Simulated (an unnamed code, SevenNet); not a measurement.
## SrO2 (I4/mmm, No. 139; structure not from a measured cell): c axis length by level of theory

No measured value is used here.

```tsv
level (code)	value (Å)
SevenNet-0	6.793
LDA (unnamed code)	6.462
PBE (unnamed code)	___
PBE-D3(BJ) (unnamed code)	___
PBE-D4 (unnamed code)	6.725
r²SCAN (unnamed code)	6.673
r²SCAN-D4 (unnamed code)	6.651
r²SCAN+rVV10 (unnamed code)	___
HSE06 (unnamed code)	6.698
```

Problem. Fill in the missing entries.

Solution. 
- PBE (unnamed code), value (Å): 6.814
- PBE-D3(BJ) (unnamed code), value (Å): 6.706
- r²SCAN+rVV10 (unnamed code), value (Å): 6.626

SevenNet-0, LDA, PBE, PBE-D3(BJ), PBE-D4, r²SCAN, r²SCAN-D4, r²SCAN+rVV10, HSE06: the relaxation could not lower the start's symmetry, so the cell can be a saddle point above a distorted one. K meshes differ between the levels. The unnamed code's density-functional and Hartree–Fock values are scalar-relativistic unless marked +SOC, with PAW data made under PBE.

Machine-learned potentials (SevenNet-0) are trained on DFT data: a solid inside that data is no test of them.
